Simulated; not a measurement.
An input (PBE, PAW, cutoff 420 eV, scalar-relativistic without spin-orbit coupling):

Input:
```yaml
crystal:
  lattice:
    - [4.9195878343, 0, 0]
    - [0, 4.9195878343, 0]
    - [2.4597939172, -2.4597939172, 3.3738535136]
  atoms:
    - { symbol: Sn, position: [0, 0, 0] }
    - { symbol: Mg, position: [0.75, 0.75, 0.5] }
    - { symbol: Mg, position: [0.25, 0.25, 0.5] }
basis: { ecutwfc: 420, ecutrho_ratio: 4, xc_grid: 2, fft_grid_basis: typed }
kpoints: { mp_grid: { grid: [15, 15, 15] } }
hamiltonian:
  xc: pbe
  dispersion: none
  pseudopotentials: { kind: paw }
scf: { occupations: { method: fermi_dirac, width: 0.1 } }
relax: { f_tol: 0.005, max_steps: 50, cell: { stress_tol: 0.01, fix: [a, b, gamma] } }
output: { forces: true, stress: true }
checkpoint: { write: state.ck, write_every: 1000 }
```

**Question.** Which symmetry and how many k-points will the program report, and about how many plane waves at Γ?

**Answer.** Space group I4/mmm (ITA 139) with 16 operations, k-points 288 of 3375, and 1575 plane waves at Γ.

**Question.** And the final pressure?

**Answer.** -0.95 GPa (compression positive).

The cells carry an imposed strain or load. Whether these cells are dynamically stable was not tested. The cell was made from Mg2Sn (space group Fm-3m, No. 225) by this change: biaxial strain +2.05 %, plane normal [001], relaxed out of plane.
